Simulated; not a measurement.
A 95-atom cell of Gd on the Hf site + O vacancy in polar orthorhombic HfO2, charge +1, off equilibrium (a step of a relaxation). Level of theory: PBE, PAW (plane waves to 420 eV). 2×2×2 shifted k-points, spin-polarised from a moment of 7 μB. The relaxation began from host sites, with small random moves.

```
95
Lattice="10.588 0.000 0.000 0.000 10.138 0.000 0.000 0.000 10.202" Properties=species:S:1:pos:R:3 pbc="T T T"
Gd     0.153     1.354     1.364
Hf     2.478     1.342     3.894
Hf     2.812     3.702     1.309
Hf     5.110     3.711     3.867
O      0.780     0.291     3.287
O      1.288     2.803     0.014
O      1.450     2.740     2.631
O      1.919     0.253     0.514
O      3.365     4.723     3.131
O      3.871     2.313     0.050
O      4.080     2.330     2.587
O      4.577     4.705     0.576
Hf     0.172     1.352     6.412
Hf     2.482     1.358     8.963
Hf     2.822     3.704     6.418
Hf     5.122     3.703     8.966
O      0.685     0.337     8.294
O      1.221     2.721     5.152
O      1.425     2.700     7.682
O      1.954     0.352     5.752
O      3.361     4.713     8.242
O      3.881     2.340     5.152
O      4.082     2.335     7.697
O      4.588     4.718     5.700
Hf     0.190     6.425     1.347
Hf     2.489     6.415     3.862
Hf     2.840     8.796     1.331
Hf     5.112     8.790     3.888
O      0.714     5.427     3.139
O      1.160     7.811     0.021
O      1.429     7.799     2.581
O      1.941     5.439     0.607
O      3.391     9.801     3.130
O      3.834     7.414     0.048
O      4.079     7.404     2.608
O      4.616     9.792     0.589
Hf     0.186     6.374     6.382
Hf     2.486     6.389     8.976
Hf     2.848     8.796     6.413
Hf     5.110     8.789     8.970
O      0.717     5.411     8.231
O      1.226     7.773     5.136
O      1.440     7.770     7.666
O      1.942     5.396     5.679
O      3.362     9.784     8.238
O      3.872     7.412     5.148
O      4.077     7.401     7.703
O      4.592     9.797     5.689
Hf     5.476     1.353     1.325
Hf     7.782     1.395     3.845
Hf     8.105     3.736     1.318
Hf    10.420     3.724     3.875
O      6.065     0.309     3.111
O      6.506     2.708     0.042
O      6.702     2.737     2.590
O      7.340     0.326     0.579
O      8.658     4.760     3.142
O      9.117     2.400     0.003
O      9.292     2.448     2.652
O      9.852     4.793     0.559
Hf     5.478     1.355     6.410
Hf     7.774     1.365     8.936
Hf     8.120     3.711     6.424
Hf    10.426     3.716     8.977
O      6.025     0.332     8.230
O      6.528     2.720     5.133
O      6.717     2.731     7.686
O      7.243     0.333     5.668
O      8.650     4.742     8.241
O      9.170     2.326     5.160
O      9.375     2.344     7.693
O      9.869     4.713     5.685
Hf     5.417     6.381     1.328
Hf     7.759     6.386     3.904
Hf     7.935     8.716     1.405
Hf    10.424     8.763     3.890
O      6.001     5.407     3.147
O      6.460     7.770     0.072
O      6.682     7.770     2.640
O      7.244     5.457     0.612
O      8.777     9.884     2.945
O      9.159     7.718     0.030
O      9.344     7.431     2.573
Hf     5.463     6.410     6.431
Hf     7.759     6.417     8.986
Hf     8.102     8.791     6.429
Hf    10.493     8.672     8.787
O      6.015     5.418     8.267
O      6.508     7.797     5.172
O      6.736     7.793     7.725
O      7.228     5.407     5.706
O      8.709     9.794     8.268
O      9.147     7.418     5.140
O      9.376     7.361     7.666
O      9.873     9.771     5.703
```

Q: Which atoms (counted from 1) feel the largest forces, and how much energy is released by the end of this relaxation?

A: 
| atom | Fx | Fy | Fz | size (eV/Å) |
|---|---|---|---|---|
| O82 | 0.04 | 0.21 | 0.13 | 0.25 |
| O56 | 0.19 | 0.07 | -0.11 | 0.23 |
| Hf62 | 0.04 | -0.22 | 0.03 | 0.22 |
| Hf50 | -0.01 | -0.21 | 0.06 | 0.22 |
| Hf25 | -0.10 | 0.09 | -0.17 | 0.21 |
| Hf27 | -0.04 | -0.05 | -0.19 | 0.20 |
| Hf14 | -0.13 | -0.14 | 0.05 | 0.20 |
| O79 | -0.11 | -0.08 | 0.12 | 0.18 |
| O6 | 0.07 | 0.13 | -0.09 | 0.17 |
| Hf13 | -0.04 | -0.08 | 0.14 | 0.17 |
| Gd1 | -0.12 | -0.10 | 0.03 | 0.16 |
| Hf75 | 0.03 | -0.08 | -0.12 | 0.15 |
| O78 | -0.13 | -0.03 | 0.04 | 0.14 |
| Hf76 | -0.07 | -0.07 | 0.10 | 0.14 |
| O81 | 0.02 | 0.13 | -0.04 | 0.14 |
| O94 | -0.04 | -0.07 | -0.11 | 0.13 |
| O8 | 0.08 | -0.11 | 0.01 | 0.13 |
| O69 | 0.00 | -0.10 | -0.08 | 0.13 |
| Hf63 | -0.04 | 0.01 | 0.12 | 0.13 |
| Hf49 | -0.06 | 0.03 | -0.11 | 0.13 |
| Hf64 | -0.07 | 0.05 | -0.09 | 0.12 |
| Hf52 | 0.00 | 0.07 | 0.10 | 0.12 |
| O77 | -0.06 | -0.10 | 0.00 | 0.12 |
| O83 | -0.10 | -0.05 | 0.04 | 0.12 |
| O68 | 0.00 | 0.07 | -0.09 | 0.11 |
| O7 | -0.11 | 0.02 | 0.00 | 0.11 |
| Hf61 | 0.04 | -0.02 | 0.10 | 0.11 |
| O10 | 0.10 | 0.05 | 0.00 | 0.11 |
| O43 | 0.01 | 0.01 | -0.10 | 0.11 |
| Hf38 | -0.08 | 0.03 | 0.06 | 0.10 |
| Hf87 | -0.09 | -0.03 | -0.03 | 0.10 |
| Hf39 | 0.00 | -0.03 | 0.10 | 0.10 |
| O71 | -0.02 | 0.09 | -0.05 | 0.10 |
| Hf85 | 0.02 | 0.08 | 0.06 | 0.10 |
| Hf86 | -0.07 | 0.03 | 0.05 | 0.10 |
| O53 | 0.09 | -0.03 | -0.02 | 0.09 |
| Hf3 | -0.01 | -0.01 | -0.09 | 0.09 |
| O30 | -0.02 | -0.04 | 0.08 | 0.09 |
| Hf84 | 0.06 | 0.05 | 0.03 | 0.09 |
| Hf4 | 0.01 | 0.08 | 0.02 | 0.09 |
| O57 | 0.03 | 0.08 | -0.01 | 0.09 |
| O45 | 0.06 | -0.01 | -0.06 | 0.08 |
| O36 | 0.05 | -0.01 | 0.07 | 0.08 |
| O72 | 0.00 | -0.03 | -0.08 | 0.08 |
| Hf2 | 0.06 | 0.00 | 0.05 | 0.08 |
| Hf40 | 0.06 | 0.01 | -0.05 | 0.08 |
| O33 | 0.05 | 0.02 | 0.06 | 0.08 |
| O34 | 0.04 | 0.02 | 0.07 | 0.08 |
| O32 | 0.07 | 0.01 | 0.04 | 0.08 |
| O41 | 0.04 | 0.02 | -0.06 | 0.08 |
| O58 | -0.05 | 0.02 | 0.06 | 0.08 |
| Hf37 | 0.05 | 0.02 | 0.05 | 0.08 |
| Hf16 | 0.01 | -0.06 | -0.05 | 0.08 |
| O17 | -0.02 | 0.05 | -0.05 | 0.07 |
| O31 | 0.06 | 0.02 | 0.03 | 0.07 |
| Hf15 | 0.00 | -0.06 | 0.04 | 0.07 |
| O5 | 0.05 | 0.05 | 0.02 | 0.07 |
| Hf28 | 0.02 | -0.05 | 0.04 | 0.07 |
| Hf74 | 0.01 | 0.04 | 0.04 | 0.06 |
| O29 | -0.03 | -0.03 | 0.05 | 0.06 |
| Hf51 | -0.05 | 0.03 | -0.02 | 0.06 |
| O48 | -0.03 | 0.01 | -0.05 | 0.06 |
| O20 | 0.03 | 0.05 | 0.01 | 0.06 |
| O19 | 0.02 | 0.04 | -0.04 | 0.06 |
| O70 | 0.05 | 0.02 | 0.01 | 0.06 |
| O89 | -0.05 | -0.02 | 0.00 | 0.05 |
| O67 | 0.00 | 0.03 | -0.04 | 0.05 |
| O11 | 0.04 | -0.01 | 0.03 | 0.05 |
| O65 | -0.01 | 0.03 | -0.04 | 0.05 |
| O9 | 0.03 | 0.02 | 0.04 | 0.05 |
| O93 | 0.02 | -0.03 | -0.04 | 0.05 |
| O55 | 0.01 | -0.01 | -0.05 | 0.05 |
| Hf26 | 0.03 | 0.03 | 0.02 | 0.05 |
| O95 | 0.04 | -0.02 | 0.00 | 0.05 |
| O92 | -0.01 | 0.03 | 0.04 | 0.05 |
| O59 | -0.03 | -0.01 | 0.03 | 0.05 |
| O23 | 0.02 | 0.00 | -0.04 | 0.04 |
| Hf73 | 0.04 | 0.02 | -0.01 | 0.04 |
| O66 | 0.01 | -0.01 | -0.04 | 0.04 |
| O42 | 0.01 | 0.03 | 0.00 | 0.04 |
| O44 | 0.00 | -0.01 | -0.03 | 0.04 |
| O90 | 0.00 | -0.03 | 0.01 | 0.03 |
| O46 | -0.02 | -0.02 | -0.01 | 0.03 |
| O35 | -0.02 | 0.02 | 0.00 | 0.03 |
| O54 | -0.02 | 0.02 | 0.01 | 0.03 |
| O18 | 0.00 | 0.03 | -0.01 | 0.03 |
| O91 | 0.01 | -0.02 | -0.02 | 0.03 |
| O21 | 0.02 | 0.00 | 0.02 | 0.03 |
| O47 | 0.01 | 0.00 | -0.02 | 0.02 |
| O24 | -0.02 | 0.00 | -0.02 | 0.02 |
| O88 | 0.02 | 0.01 | 0.01 | 0.02 |
| O60 | -0.01 | 0.00 | 0.01 | 0.02 |
| O80 | -0.01 | 0.00 | 0.00 | 0.01 |
| O22 | 0.00 | 0.00 | -0.01 | 0.01 |
| O12 | 0.01 | 0.00 | 0.00 | 0.01 |
Relaxation lowers the energy by 0.051 eV.
